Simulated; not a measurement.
Cell and atoms of amorphous Zr₂₀O₄₁Ag₂:

```
Ag2Zr20O41
1.0
    9.11499     0.00445     0.13089
    0.00445     9.33648     0.03253
    0.13089     0.03253     9.63025
Zr O Ag
20 41 2
Direct
  0.89528   0.57488   0.55171
  0.41671   0.81792   0.16523
  0.85377   0.36082   0.17301
  0.36051   0.49258   0.03233
  0.96307   0.61663   0.91475
  0.10747   0.33724   0.41918
  0.05797   0.70851   0.24081
  0.21374   0.82451   0.68339
  0.80754   0.91954   0.69450
  0.20455   0.11747   0.14546
  0.42728   0.05949   0.80783
  0.69960   0.34535   0.85368
  0.75093   0.23353   0.52465
  0.02944   0.20726   0.76923
  0.56744   0.15562   0.13617
  0.88530   0.95361   0.04778
  0.70667   0.86048   0.33592
  0.29427   0.43867   0.70310
  0.56821   0.68248   0.79340
  0.41939   0.14293   0.46536
  0.02152   0.68439   0.69972
  0.04176   0.77826   0.03146
  0.32122   0.35589   0.50599
  0.34082   0.98309   0.59578
  0.80536   0.14556   0.75131
  0.57619   0.17122   0.92151
  0.58156   0.90273   0.77317
  0.19263   0.51585   0.90381
  0.75351   0.41538   0.64263
  0.06599   0.29302   0.20809
  0.27375   0.62466   0.17828
  0.21054   0.89328   0.23511
  0.97990   0.19670   0.53596
  0.48081   0.45190   0.83428
  0.64923   0.37952   0.08073
  0.49433   0.00919   0.30743
  0.36996   0.65125   0.67322
  0.36242   0.28723   0.12345
  0.93694   0.55579   0.12570
  0.59952   0.25870   0.35877
  0.92557   0.90654   0.24891
  0.74574   0.57046   0.87098
  0.05673   0.09043   0.98549
  0.85106   0.69312   0.37940
  0.66428   0.90662   0.12914
  0.39207   0.02138   0.05172
  0.07424   0.40580   0.65729
  0.28372   0.88938   0.85143
  0.09276   0.56412   0.41465
  0.53413   0.72302   0.31960
  0.73041   0.72072   0.62742
  0.83277   0.83170   0.88312
  0.03390   0.97703   0.69037
  0.86228   0.39014   0.38843
  0.54108   0.19209   0.63690
  0.25957   0.22345   0.78550
  0.79707   0.14950   0.13299
  0.47828   0.68775   0.99488
  0.91742   0.35300   0.91217
  0.22602   0.14972   0.35990
  0.74089   0.00275   0.49557
  0.54076   0.49406   0.34919
  0.05440   0.96919   0.44624
```

Methods: PBE, scalar-relativistic without spin-orbit coupling; r2SCAN, scalar-relativistic without spin-orbit coupling; HSE06, scalar-relativistic without spin-orbit coupling. Neutral PBE cell, which sets geometry, pressure and energy: sampling: a 2×2×2 Γ-centred mesh; Fermi-Dirac width 0.02 eV; no spin polarisation. Exact exchange is cut at the faces of this 9 Å cell, which leaves hybrid gaps a finite-size error.

It comes from a melt-quench run on a machine-learned potential (CHGNet), relaxed afterwards by DFT. O atoms were pushed apart under 1.9 Å during the dynamics, to hinder bonds among them. The hot cell started wider than the set density and was brought back towards it in steps. It is the lowest in DFT energy of 2 quenches. It is a model cell: composition and starting density were chosen by hand, and all elements were melted together. No dispersion term was used. Its density started from a set value of 5.46 and ended at 5.46 g/cm³. Cooling (nominally 380 K/ps over its main leg) ran many orders faster than in experiment, which tends to leave more defects and strain. Values belong to this one cell and scatter from quench to quench. The volume was held where the preparation left it and the shape relaxed. Cycles of charging lowered its energy after that relaxation.

Q: Give the pressure, the energy against reference phases and the spacing of the highest filled and lowest empty levels.

A: 
```yaml
Pressure on a 2×2×2 Γ-centred mesh: -1.58 GPa
Largest force and stress component on that mesh (the relaxation ran on the zone centre alone): 0.13 eV/Å and 1.9 GPa
Energy relative to monoclinic ZrO2 + Ag2O (Pn-3m) (lowest mix at this level among the phases computed, not always the ambient ones): 0.161 eV/atom
Level gap on a 2×2×2 Γ-centred mesh (PBE): 2.77 eV
Level gap at the zone centre (PBE): 2.89 eV
Level gap at the zone centre (r2SCAN): 3.25 eV
Level gap at the zone centre (HSE06): 4.31 eV
Distance between the nearest levels spread over more than a fifth of the atoms or a third of the atoms of their main element (six at least) (PBE, zone centre): 3.16 eV
```

Q: At PBE and the zone centre, how localised are the states just below and above the Fermi level (participation number: the atoms over which a state spreads)?

A: The highest filled state is spread over 5.4 atoms' worth, largest on Ag62, with weights by element (charge in smoothed Voronoi cells) O 0.52, Ag 0.43, Zr 0.04. The lowest empty state is spread over 12.5 atoms' worth, largest on Ag63, with weights by element (charge in smoothed Voronoi cells) O 0.43, Zr 0.33, Ag 0.24.

At PBE the levels at the filled edge of the gap are localised (band-tail or defect states), and the nearest spread-out levels lie 3.2 eV apart at the zone centre.

Cut-offs for bonds: Zr-Zr 3.41 Å, Zr-O 2.66 Å, Zr-Ag 3.30 Å, O-O 1.58 Å, O-Ag 2.53 Å, Ag-Ag 3.19 Å. Two cations that share two anions don't count as bonded, nor two that share one unless they lie closer than Zr-Zr 3.32 Å, Zr-Ag 3.21 Å, Ag-Ag 3.10 Å.

Added carriers, by PBE, scalar-relativistic without spin-orbit coupling run with an electronic-structure code on the zone centre alone. Charged cells keep the cell fixed and stand in a uniform background, with no image correction, at a width of 0.01 eV; where the count is odd the moment is locked at 1 μB, unless the neutral cell bore moments. Each starts from the undistorted neutral geometry alone. PBE's self-interaction favours spread-out carriers, so it can miss traps that a hybrid finds.

Q: What happens at PBE when the cell takes an extra electron and the atoms relax?

A: Relaxation lowers the charged cell by 0.56 eV. The largest moves are O53 0.33 Å, Ag63 0.19 Å, O44 0.17 Å, O32 0.11 Å. The level that holds the added charge spreads over 8.7 atoms' worth, most on Ag63 (weight 0.30): a partly localised carrier. Bonds broken: O53-Ag63. Made neutral again at that geometry, the cell lies +0.59 eV from the neutral start.

Q: What happens at PBE when the cell takes a hole and the atoms relax?

A: Relaxation lowers the charged cell by 0.22 eV. The largest moves are Ag63 0.23 Å, O33 0.14 Å, Zr14 0.10 Å, O53 0.10 Å. The level that was emptied spreads over 6.7 atoms' worth, most on O33 (weight 0.28): a partly localised carrier. No bond crosses its cut-off with a change of over 0.15 Å (metal-metal contacts aside). Made neutral again at that geometry, the cell lies +0.48 eV from the neutral start.
